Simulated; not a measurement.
The structure below was relaxed with PBE (PAW; 420 eV plane waves; no spin-orbit coupling), at P = 7.5 GPa.

Space group Fm-3m (No. 225); a = 6.173 Å, b = 6.173 Å, c = 6.173 Å, α = 90.00°, β = 90.00°, γ = 90.00°

```
atom  site  symmetry       x       y       z
----  ----  --------  ------  ------  ------
Ge      4a      m-3m  0.0000  0.0000  0.0000
Mg      8c      -43m  0.2500  0.2500  0.2500
```

Task: Write out a cell with all atoms.

Result: 
```cif
data_Ge4Mg8
_chemical_formula_sum 'Ge4 Mg8'
_space_group_name_H-M_alt 'P 1'
_space_group_IT_number 1
_cell_length_a 6.17306
_cell_length_b 6.17306
_cell_length_c 6.17306
_cell_angle_alpha 90.000
_cell_angle_beta 90.000
_cell_angle_gamma 90.000
loop_
_space_group_symop_operation_xyz
  'x, y, z'
loop_
_atom_site_label
_atom_site_type_symbol
_atom_site_fract_x
_atom_site_fract_y
_atom_site_fract_z
_atom_site_occupancy
Ge1 Ge 0.00000 0.00000 0.00000 1
Mg1 Mg 0.25000 0.75000 0.75000 1
Mg2 Mg 0.25000 0.25000 0.75000 1
Ge2 Ge 0.00000 0.50000 0.50000 1
Mg3 Mg 0.25000 0.25000 0.25000 1
Mg4 Mg 0.25000 0.75000 0.25000 1
Ge3 Ge 0.50000 0.00000 0.50000 1
Mg5 Mg 0.75000 0.75000 0.25000 1
Mg6 Mg 0.75000 0.25000 0.25000 1
Ge4 Ge 0.50000 0.50000 0.00000 1
Mg7 Mg 0.75000 0.25000 0.75000 1
Mg8 Mg 0.75000 0.75000 0.75000 1
```
This is the conventional cell.

Relaxations keep the symmetry of their start, so a distortion to a lower symmetry or another phase is not found.
